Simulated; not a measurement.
Consider a (001) superlattice of 6 layers of MgO and 2 of TiN (both in the rock salt type), in-plane lattice that of MgO; the cell holds Mg6O6Ti2N2.

Method: PBE (plane waves to 420 eV, PAW). Scalar-relativistic, without spin–orbit coupling; the runs are not spin-polarised. Its k-point mesh 12×12×2, Fermi–Dirac width 0.05 eV.

Question: Predict its period.

Answer: The period is 17.18 Å. The in-plane lattice vector is 3.008 Å.
